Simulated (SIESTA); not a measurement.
## Refining one setting for SiO2 (I-4m2, 15 atoms in the cell)

Space group I-4m2 (No. 119); a = b = 7.194 Å, c = 12.127 Å, α = β = γ = 90.00°

```
atom  site  symmetry       x       y       z
----  ----  --------  ------  ------  ------
Si      2a      -4m2  0.0000  0.0000  0.0000
Si      8i       .m.  0.0000  0.2060  0.2122
O       8i       .m.  0.0000  0.1815  0.0791
O       4e      2mm.  0.0000  0.0000  0.2663
O       8h       ..2  0.1832  0.3168  0.2500
```
(The calculation used a cell of 15 atoms; values per cell refer to that cell.)

Method: LDA PW92, numerical atomic orbitals TZP, PseudoDojo LDA standard norm-conserving potentials (rewritten from UPF to PSML) run with SIESTA 5.4.2.

The starting cell comes from a database of computed structures (which also holds hypothetical and non-ambient phases and stackings), without a prior relaxation at this level. Values carry the incompleteness of an atom-centred basis.

Held fixed: XC.functional = LDA; XC.authors = PW92; potentials = PseudoDojo LDA standard; PAO.BasisSize = TZP; PAO.EnergyShift = 0.005 Ry; MeshCutoff = 300 Ry; OccupationFunction = FD; ElectronicTemperature = 10 K; MaxSCFIterations = 150; SCF.Mixer.Method = Broyden; SCF.Mixer.Weight = 0.1; SCF.Mixer.History = 6; SCF.DM.Tolerance = 1.0E-04.

ΔF is the free energy per atom less that of the last row (13 13 13).

The series runs over kgrid.MonkhorstPack = 1 1 1; 2 2 2; 3 3 3; 4 4 4; 5 5 5; 6 6 6; 7 7 7; 9 9 9; 10 10 10; 13 13 13.

**Question.** From which setting on does the pressure stay within 0.05 GPa of the last one?

**Answer.** From kgrid.MonkhorstPack = 2 2 2 on; the one before it is off by 0.094 GPa. The value it settles on is -0.18 GPa at this level of theory and with the other settings as held.

| kgrid.MonkhorstPack | ΔF (meV/atom) | pressure (GPa) | largest force (eV/Å) | gap on the mesh (eV) | k-points |
|---|---|---|---|---|---|
| 1 1 1 | 33.0 | -0.28 | 0.152 | – | 1 |
| 2 2 2 | 0.36 | -0.19 | 0.152 | 6.893 | 8 |
| 3 3 3 | 0.01 | -0.18 | 0.157 | 6.894 | 14 |
| 4 4 4 | 0.00 | -0.18 | 0.158 | 6.894 | 44 |
| 5 5 5 | 0.00 | -0.18 | 0.158 | 6.894 | 63 |
| 6 6 6 | 0.00 | -0.18 | 0.158 | 6.894 | 132 |
| 7 7 7 | 0.00 | -0.18 | 0.158 | 6.894 | 172 |
| 9 9 9 | 0.00 | -0.18 | 0.158 | 6.894 | 365 |
| 10 10 10 | 0.00 | -0.18 | 0.158 | 6.894 | 560 |
| 13 13 13 | 0.00 | -0.18 | 0.158 | 6.894 | 1099 |

The gap is read on the k-point mesh of the run and can differ from the gap over the whole zone at this level.
